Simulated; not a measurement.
A structure of ceria (0 0 1) on cubic SrTiO3 (0 0 1) (film strained to the substrate, faces as cut) off equilibrium:

```xyz
34
Lattice="3.9368 0.0001 -0.0626 -0.0017 3.9339 -0.1609 -1.4889 -0.5874 29.5073" Properties=species:S:1:pos:R:3 pbc="T T T"
Sr     0.0489     3.3292     2.9150
Ti     1.9840     1.1865     1.0590
O      0.0073     1.2561     0.7932
O      1.9788     3.2272     0.7931
O      2.0105     1.3922     2.8994
Sr     0.1073     3.5238     6.8140
Ti     2.0467     1.4765     4.9428
O      0.0759     1.4844     4.9227
O      2.0425     3.4475     4.8349
O      2.0775     1.5597     6.9085
Sr     0.1701     3.6382    10.6740
Ti     2.1080     1.6161     8.8238
O      0.1412     1.6176     8.9629
O      2.1081     3.5865     8.8647
O      2.1424     1.6611    10.9348
Ti     2.1715     1.6794    12.7628
O      0.2068     1.6647    13.0763
O      2.1758     3.6564    12.9897
Ce     2.2515     1.7180    17.5012
Ce     0.2371    -0.2978    14.9801
Ce     2.3498     1.8977    22.8230
Ce     0.3386    -0.1711    20.2717
Ce     2.4240     2.2417    28.1233
Ce     0.4228     0.0804    25.5956
O      0.2535     1.7098    16.0181
O      2.2288    -0.2894    16.0789
O      0.3599     1.8392    21.5373
O      2.3320    -0.1307    21.5923
O      2.2830    -0.2053    18.8498
O      0.3110     1.7502    18.7927
O      0.4458     2.1452    27.1091
O      2.4117     0.2236    27.1533
O      2.3754    -0.0079    24.3475
O      0.4038     1.9768    24.2946
```

Method: PBE (plane waves to 420 eV, PAW). No spin–orbit coupling; the runs are not spin-polarised; cerium has no Hubbard term. Its k-point mesh 6×6×1, Fermi–Dirac width 0.05 eV.

What forces act on the atoms (eV/Å, in the order given), and what is the pressure?


```json
[
 {"atom": "Sr1", "Fx": "-0.006", "Fy": "-0.101", "Fz": "0.253"},
 {"atom": "Ti2", "Fx": "-0.007", "Fy": "0.349", "Fz": "-0.147"},
 {"atom": "O3", "Fx": "0.019", "Fy": "-0.100", "Fz": "-0.089"},
 {"atom": "O4", "Fx": "-0.014", "Fy": "-0.205", "Fz": "-0.303"},
 {"atom": "O5", "Fx": "0.001", "Fy": "-0.147", "Fz": "-0.219"},
 {"atom": "Sr6", "Fx": "0.000", "Fy": "-0.034", "Fz": "-0.088"},
 {"atom": "Ti7", "Fx": "-0.005", "Fy": "-0.051", "Fz": "0.041"},
 {"atom": "O8", "Fx": "-0.002", "Fy": "-0.020", "Fz": "-0.018"},
 {"atom": "O9", "Fx": "0.006", "Fy": "-0.013", "Fz": "-0.062"},
 {"atom": "O10", "Fx": "0.001", "Fy": "-0.054", "Fz": "0.107"},
 {"atom": "Sr11", "Fx": "-0.004", "Fy": "-0.010", "Fz": "-0.030"},
 {"atom": "Ti12", "Fx": "0.001", "Fy": "-0.015", "Fz": "0.041"},
 {"atom": "O13", "Fx": "-0.003", "Fy": "-0.012", "Fz": "-0.101"},
 {"atom": "O14", "Fx": "0.003", "Fy": "-0.040", "Fz": "-0.109"},
 {"atom": "O15", "Fx": "-0.001", "Fy": "-0.010", "Fz": "0.151"},
 {"atom": "Ti16", "Fx": "-0.003", "Fy": "0.020", "Fz": "-0.079"},
 {"atom": "O17", "Fx": "0.008", "Fy": "-0.008", "Fz": "-0.032"},
 {"atom": "O18", "Fx": "-0.004", "Fy": "0.002", "Fz": "-0.028"},
 {"atom": "Ce19", "Fx": "0.031", "Fy": "0.090", "Fz": "0.005"},
 {"atom": "Ce20", "Fx": "0.020", "Fy": "0.062", "Fz": "0.064"},
 {"atom": "Ce21", "Fx": "0.006", "Fy": "0.056", "Fz": "0.080"},
 {"atom": "Ce22", "Fx": "-0.011", "Fy": "0.030", "Fz": "0.024"},
 {"atom": "Ce23", "Fx": "0.050", "Fy": "0.079", "Fz": "0.745"},
 {"atom": "Ce24", "Fx": "0.003", "Fy": "0.095", "Fz": "0.194"},
 {"atom": "O25", "Fx": "0.029", "Fy": "-0.141", "Fz": "0.055"},
 {"atom": "O26", "Fx": "-0.042", "Fy": "0.117", "Fz": "0.039"},
 {"atom": "O27", "Fx": "0.011", "Fy": "0.002", "Fz": "0.017"},
 {"atom": "O28", "Fx": "-0.018", "Fy": "0.033", "Fz": "0.007"},
 {"atom": "O29", "Fx": "-0.021", "Fy": "-0.048", "Fz": "-0.025"},
 {"atom": "O30", "Fx": "0.000", "Fy": "0.027", "Fz": "-0.021"},
 {"atom": "O31", "Fx": "-0.042", "Fy": "0.157", "Fz": "-0.180"},
 {"atom": "O32", "Fx": "0.007", "Fy": "-0.146", "Fz": "-0.272"},
 {"atom": "O33", "Fx": "-0.021", "Fy": "0.078", "Fz": "-0.015"},
 {"atom": "O34", "Fx": "0.007", "Fy": "-0.042", "Fz": "-0.004"}
]
```

Pressure: -0.65 GPa.
